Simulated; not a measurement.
Li: Li interstitial (started 1.83 Å from the nearest host atom)

Take a 12-atom supercell of Li in the bcc (W type) structure (space group Im-3m, No. 229; a = 3.477 Å) at its relaxed geometry as the base.

It is then changed as follows: a neutral Li interstitial (started 1.83 Å from the nearest host atom), atoms relaxed at fixed cell.

The values are results of an electronic-structure code, r2SCAN, PAW, cutoff 500 eV, no SOC, not measurements. Γ-centred 6×6×5 mesh, Fermi–Dirac width 0.05 eV.

The largest displacement of a host atom from its site in the perfect cell (a common shift of the atoms taken out) amounts to 1.18 Å and the final site of the added atom is 10 Li at 2.49–3.44 Å.

Final structure:

```
CELL_PARAMETERS angstrom
     -3.47745     3.47745     3.47745
      3.47745    -3.47745     3.47745
      5.21618     5.21618    -1.73873
ATOMIC_POSITIONS crystal
  Li 0.99713 0.98972 0.98627
  Li 0.05302 0.53454 0.89824
  Li 0.48322 0.98404 0.02611
  Li 0.51804 0.50172 0.99218
  Li 0.33851 0.31077 0.32195
  Li 0.18065 0.16887 0.66179
  Li 0.36096 0.81359 0.31878
  Li 0.19364 0.68687 0.61111
  Li 0.78347 0.26117 0.45678
  Li 0.64259 0.12079 0.73824
  Li 0.86062 0.83112 0.32523
  Li 0.67292 0.65035 0.65162
  Li 0.91523 0.39646 0.17837
```

Cost of the whole job for the changed cell (relaxation, final SCF and bands): very roughly 14 core-minutes.

The cell is small, so the values are those of a periodic array of self-interstitials at a high defect concentration; dilute-limit values will differ. The starting cell with the added atom had no symmetry (P1), so none constrained the relaxation. The defect cell is not spin-polarised.
